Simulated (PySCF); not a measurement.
PySCF 2.14.0, CCSD(T) (frozen core)/cc-pvdz: Ga(F)3 ([F][Ga]([F])[F]), 4 atoms. The geometry is a generated start, not checked to be a minimum at this level.

| Item | Result |
|---|---|
| basis | cc-pvdz |
| two-electron scheme | exact four-centre integrals |
| frozen core | true |
| mol.max_memory | 7000 MB |
| mf.init_guess | minao (default) |
| mf.DIIS | CDIIS (default) |
| mf.diis_space | 8 (default) |
| mf.conv_tol | 1e-09 (default) |
| basis functions (reference run) | 69 |

```xyz
4

Ga     0.0062    -0.0065     0.0032
F     -1.4655    -0.9176     0.0265
F     -0.0232     1.5929    -0.6550
F      1.4825    -0.6688     0.6253
```
Charge 0, spin multiplicity 1.

Differences are taken against the run with all virtual orbitals; the basis set isn't shown to be converged. One run each, on a shared machine, so no times are given.

Settings tried, all else as in the reference:
- FNO threshold = 0.001
- FNO threshold = 0.003
- FNO threshold = 0.0003
- FNO threshold = 0.0001

Question: Sort the settings: which keep to the reference within 1.0 meV/atom in energy, and which don't?

Answer: Within it: FNO threshold = 0.0001. Outside: FNO threshold = 0.0003; FNO threshold = 0.001; FNO threshold = 0.003.

| setting | frozen orbitals (core included) | energy against the reference |
|---|---|---|
| the reference | — | — |
| FNO threshold = 0.0001 | 17 | under 0.001 meV/atom |
| FNO threshold = 0.0003 | 21 | +6.3 meV/atom |
| FNO threshold = 0.001 | 29 | +32 meV/atom |
| FNO threshold = 0.003 | 48 | +71 meV/atom |

Total energies are compared; such shifts often cancel in part in energy differences. At 0.0001 no virtual orbital is dropped: the 17 frozen orbitals are the lowest occupied ones, as many as Ga 1s to 3d and F 1s together. They are picked by energy, and F 2s can lie below Ga 3d, so F 2s may be frozen in place of some 3d orbitals, in the reference too. This run thus repeats the reference and doesn't test a truncation. The other FNO energies hold the MP2 energy of the dropped orbitals. Also tried and not ranked: FNO threshold = 3e-05 (same energy as a listed run); FNO threshold = 1e-05 (same energy as a listed run); FNO threshold = 1e-06 (same energy as a listed run). The tolerance is a choice made for this comparison.
